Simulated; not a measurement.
rock salt AgBr, (001) cell, strained to SnSe (held in plane at the lattice of SnSe): strain +3.85 and +3.85 % in plane, -3.87 % along the normal after relaxing.

```xyz
4
Lattice="4.2886 0.0000 0.0000 0.0000 4.2886 0.0000 0.0000 0.0000 5.6137" Properties=species:S:1:pos:R:3 pbc="T T T"
Ag     0.0000     0.0000     0.0000
Br     2.1443     2.1443     0.0000
Ag     2.1443     2.1443     2.8069
Br     0.0000     0.0000     2.8069
```

Methods: PBE (plane waves to 420 eV, PAW); PBE with spin-orbit coupling (plane waves to 420 eV, PAW); HSE06 (plane waves to 420 eV, PAW). Geometries and values that name no level are of the first. Values not marked SOC have no spin–orbit coupling; PBE gaps are too small against experiment. Its k-point mesh 7×7×6, Fermi–Dirac width 0.01 eV. HSE06 ran on meshes of its own (5×5×4); its edges and gaps are taken over the mesh and over extra points off it, mostly where PBE has its edges.

All levels ran on one geometry.

```json
[
 {"level": "PBE", "mesh": "7×7×6", "gap (eV)": "0.55", "valence edge over the mean potential (eV)": "2.33", "conduction edge (eV)": "2.87"},
 {"level": "HSE06", "mesh": "5×5×4", "gap (eV)": "1.87", "valence edge over the mean potential (eV)": "1.43", "conduction edge (eV)": "3.30"},
 {"level": "PBE+SOC", "mesh": "7×7×6", "gap (eV)": "0.52", "valence edge over the mean potential (eV)": "2.35", "conduction edge (eV)": "2.87"}
]
```
